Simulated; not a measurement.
Consider TlBiS2 (space group R-3m, No. 166; a = 4.085 Å, c = 21.704 Å (hexagonal axes)). Axes: x lies along a and z along c of the hexagonal cell.

Structures relaxed with PBEsol, PAW, 420 eV (scalar-relativistic without spin-orbit coupling).

Base:

Simulated powder pattern, Cu Kα, λ = 1.54184 Å (kinematic, ideal powder, no thermal factors, no anomalous dispersion; the 14 strongest lines at most, above 2 %, up to 2θ = 90°):

```csv
2θ (°),I/Imax (%),hkl
24.61,29,(006)
26.50,71,(012)
30.16,100,(104)
41.97,40,(018)
44.35,35,(110)
49.26,16,(1 0 10)
51.38,26,(116)
52.41,12,(202)
54.57,19,(024)
62.71,12,(208)
69.41,17,(1 1 12)
71.03,10,(122)
72.86,17,(214)
80.00,13,(128)
```

After one change:

Simulated powder pattern, Cu Kα, λ = 1.54184 Å (kinematic, ideal powder, no thermal factors, no anomalous dispersion; the 14 strongest lines at most, above 2 %, up to 2θ = 90°):

```json
[
 {"2θ (°)": "24.36", "I/Imax (%)": "29"},
 {"2θ (°)": "26.23", "I/Imax (%)": "71"},
 {"2θ (°)": "29.85", "I/Imax (%)": "100"},
 {"2θ (°)": "41.53", "I/Imax (%)": "40"},
 {"2θ (°)": "43.89", "I/Imax (%)": "36"},
 {"2θ (°)": "48.74", "I/Imax (%)": "16"},
 {"2θ (°)": "50.83", "I/Imax (%)": "27"},
 {"2θ (°)": "51.86", "I/Imax (%)": "12"},
 {"2θ (°)": "53.99", "I/Imax (%)": "19"},
 {"2θ (°)": "62.02", "I/Imax (%)": "12"},
 {"2θ (°)": "68.63", "I/Imax (%)": "17"},
 {"2θ (°)": "70.23", "I/Imax (%)": "10"},
 {"2θ (°)": "72.02", "I/Imax (%)": "17"},
 {"2θ (°)": "79.05", "I/Imax (%)": "13"}
]
```

Task: What was done to the base?
(A) uniaxial stress, 8 GPa compression along x
(B) uniaxial strain ε_yy = −0.96 %
(C) biaxial strain +0.98 %, plane normal [001], relaxed out of plane
(D) isotropic strain +1.00 %

Result: D, isotropic strain +1.00 %. Its volume per atom is 26.93 Å³ against 26.13 Å³, and its space group is R-3m (No. 166).

Beyond what the load breaks, stability against distortions was not tested. All final runs are without spin polarisation.
